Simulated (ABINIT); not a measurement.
Worked example: band-structure calculation of LiBeSb (P6_3mc, 6 atoms in the cell) in ABINIT.

Method: LDA (PW92), PAW (JTH v2.0 LDA PAW) (plane waves; ABINIT).

Input:

```
# LiBeSb, JTH v2.0 LDA PAW
pp_dirpath "./"
pseudos "Li.LDA_PW-JTH.xml, Be.LDA_PW-JTH.xml, Sb.LDA_PW-JTH.xml"
acell 3*1.0
rprim
         7.8847495645    0.0000000951    0.0000000000
        -3.9423748646    6.8283933778    0.0000000000
         0.0000000000    0.0000000000   12.8138360086
natom 6
ntypat 3
znucl 3 4 51
typat 1 1 2 2 3 3
xred
         0.0000000000    0.0000000000    0.6526000000
         0.0000000000    0.0000000000    0.1526000000
         0.6666666667    0.3333333333    0.5072300000
         0.3333333333    0.6666666667    0.0072300000
         0.6666666667    0.3333333333    0.8901800000
         0.3333333333    0.6666666667    0.3901800000
ecut 20 Ha
pawecutdg 40 Ha
occopt 3
tsmear 0.00183747
nband 29
kptopt 1
ngkpt 9 9 5
nshiftk 1
shiftk 0 0 0
nstep 50
tolvrs1 1.0e-10
ndtset 2
prtden1 1
getden2 1
iscf2 -2
kptopt2 -7
ndivsm2 4
kptbounds2
       0.00000000  0.00000000  0.00000000  # G
       0.50000000  0.00000000  0.00000000  # M
       0.33333333  0.33333333  0.00000000  # K
       0.00000000  0.00000000  0.00000000  # G
       0.00000000  0.00000000  0.50000000  # A
       0.50000000  0.00000000  0.50000000  # L
       0.33333333  0.33333333  0.50000000  # H
       0.00000000  0.00000000  0.50000000  # A
nband2 33
nbdbuf2 2
tolwfr2 1.0e-12
prtwf 0
```

The program printed (abridged):

```
--- !BeginCycle
solver: {iscf: 17, nstep: 50, nline: 4, wfoptalg: 10, }
tolerances: {tolvrs: 1.00E-10, }
...

     iter   Etot(hartree)      deltaE(h)  residm     nres2
 ETOT  1  -207.79218063864    -2.078E+02 4.464E+00 4.073E+00
 ETOT  2  -209.67346687624    -1.881E+00 7.184E-02 1.593E+00
 ETOT  3  -209.66951861462     3.948E-03 3.491E-02 5.190E-01
 ETOT  4  -209.66795461923     1.564E-03 7.325E-03 9.913E-03
 ETOT  5  -209.66796405866    -9.439E-06 5.787E-03 1.785E-03
   [... 3 lines left out ...]
 ETOT  9  -209.66795922526     6.686E-10 3.750E-04 4.075E-08
 ETOT 10  -209.66795922572    -4.671E-10 3.161E-04 2.126E-09
 ETOT 11  -209.66795922599    -2.719E-10 1.100E-04 2.345E-10
 ETOT 12  -209.66795922628    -2.896E-10 1.468E-04 1.892E-11
 At SCF step   12       nres2   =  1.89E-11 < tolvrs=  1.00E-10 =>converged.

 Cartesian components of stress tensor (hartree/bohr^3)
  sigma(1 1)=  1.36942917E-04  sigma(3 2)=  0.00000000E+00
  sigma(2 2)=  1.36942917E-04  sigma(3 1)=  0.00000000E+00
  sigma(3 3)=  1.30386395E-04  sigma(2 1)= -8.36520627E-15

 ----iterations are completed or convergence reached----

   [... lines left out ...]
 Fermi (or HOMO) energy (hartree) =   0.22038   Average Vxc (hartree)=  -0.34280
total_energy        : -2.09667957532189E+02
-Cartesian components of stress tensor (GPa)         [Pressure= -3.9647E+00 GPa]
 Unit cell volume ucvol=  6.8989914E+02 bohr^3
   [... lines left out ...]
  6.12E-13  3.18E-13  8.20E-13  3.29E-13  6.77E-13  2.70E-13  2.70E-13  8.40E-13
  9.24E-13  3.32E-13  7.00E-13  3.34E-13  2.36E-13  9.27E-13  4.63E-13  1.39E-13
   [... 8 lines left out ...]

 scprqt:  WARNING -
  nstep=   50 was not enough non-SCF iterations to converge;
  maximum residual=  7.798E-09 exceeds tolwfr=  1.000E-12

 ----iterations are completed or convergence reached----

 reduced coordinates (array xred) for    6 atoms
       0.000000000000      0.000000000000      0.652600000000
       0.000000000000      0.000000000000      0.152600000000
       0.666666666667      0.333333333333      0.507230000000
       0.333333333333      0.666666666667      0.007230000000
       0.666666666667      0.333333333333      0.890180000000
       0.333333333333      0.666666666667      0.390180000000

 Calculation completed.
```

The run ended unconverged in one of its stages. 

The starting cell comes from a database of computed structures (which also holds hypothetical and non-ambient phases and stackings), without a prior relaxation at this level.

These are the values that this program gave, and no reference: the one-centre exchange-correlation terms come from a truncated expansion.
